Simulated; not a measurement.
## The dispersion tail between sheets: SnS2 on ZrS2

Two rigid sheets, SnS2 (1T) above ZrS2 (1T) (upper sheet straight over the lower one, metal over metal), each with the shape of the free sheet, strained in plane to one cell (ZrS2 by +0.2 %, SnS2 by -0.2 %, with a dipole correction), in a cell of 11.58 Å² and 31 Å height. The binding is the energy over the separate sheets in the same cell, negative where they attract. The registry is imposed and needn't be the lowest. Calculation: PBE with D3(BJ) dispersion (plane waves to 420 eV, PAW). All rows share a 12×12×1 k mesh and Fermi-Dirac smearing of 0.05 eV (energies taken to zero smearing), without spin polarisation or spin-orbit coupling. D is the distance between the sheets' middle planes. A pairwise dispersion term between thin sheets far apart falls as D⁻⁴, and each sheet also meets the other's periodic image at 31 Å - D, so the binding should be a line through zero in x = 10⁴·[D⁻⁴ + (31 - D)⁻⁴]. The D3 term is pairwise, without screening or many-body terms, which change the tail of real sheets.

```
x (Å⁻⁴)  binding (meV/Å²)  D (Å)
-------  ----------------  -----
3.127                   ?   7.54
2.429               -5.77   8.04
1.919               -4.20   8.54
1.540               -3.13   9.04
1.036               -1.88  10.04
0.736               -1.24  11.04
```

### Question
Using a straight line, estimate the missing binding at x = 3.127 from the other rows, showing the fit.

### Answer
With u = x - 1.5, the rows have u = 0.9290, 0.4190, 0.0400, -0.4640, -0.7640. Means: u 0.032000, binding -3.244. About the means, the sum of products is -4.9066 and the sum of squares of u is 1.8341; the slope is their ratio. Least squares gives binding = -3.158 - 2.6753·u. Residuals (row less fit): -0.127, 0.079, 0.135, 0.037, -0.126; standard error 0.139 (degrees of freedom: 3). The line's value at x = 0 is 0.85 meV/Å², where the pure form has zero; the sheets' thickness and shorter-ranged terms bend the rows away from it. At the withheld row, u = 1.6270, so binding = -3.158 - 2.6753 × 1.6270 = -7.511 meV/Å². The calculation gives -8.09 meV/Å², 0.579 meV/Å² below the prediction (8.5 % of the range of binding in the table). The row lies outside the fitted rows, so this is an extrapolation.

Closer gaps and one wider gap were run too and aren't shown. The withheld row is the closest shown. Only series that bind by over 0.15 meV/Å² in every row, and whose fitted rows scatter about the line by under 4 % of the table's range (standard error), are tabulated.

Each row is one calculation, so residuals can be the form's limits or numerical noise.
